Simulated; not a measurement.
# Alloy series in WSe2

The parent structure is WSe2 in the 2H-MoS2 type structure (space group P6_3/mmc, No. 194; a = 3.231 Å, c = 12.411 Å; layered, stacked along the Cartesian z axis).

The other end (x = 1) is MoSe2 (space group P6_3/mmc, No. 194; layered, stacked along the Cartesian z axis): 18.57 Å³/atom, gap 0.54 eV.

Mo replaces a fraction x of W; each row is one arrangement (x, atoms in the cell, starting space group), fully relaxed. In all of them Mo fills whole layers, so each layer is pure WSe2 or pure MoSe2.

All numbers come from plane-wave PAW DFT at the PBEsol-D3(BJ) level (unnamed code 420 eV), scalar-relativistic without spin-orbit coupling.

Candidates:
(a) x(Mo) = 0.75, 12 atoms, P-6m2
(b) x(Mo) = 0.25, 12 atoms, P-6m2
(c) x(Mo) = 0.5, 6 atoms, P-6m2

Base values:

| Property | Result |
|---|---|
| Band gap | 0.67 eV |

Q: Order them by band gap, lowest first.

A: (a) x(Mo) = 0.75, 12 atoms, P-6m2 (0.55 eV), (c) x(Mo) = 0.5, 6 atoms, P-6m2 (0.59 eV), (b) x(Mo) = 0.25, 12 atoms, P-6m2 (0.62 eV)

These are ordered stacks of pure layers, not alloys mixed within the layers; other orderings at the same x differ. Spin-orbit coupling, missing from the scalar runs, can matter with W. Whether these cells are dynamically stable was not tested.
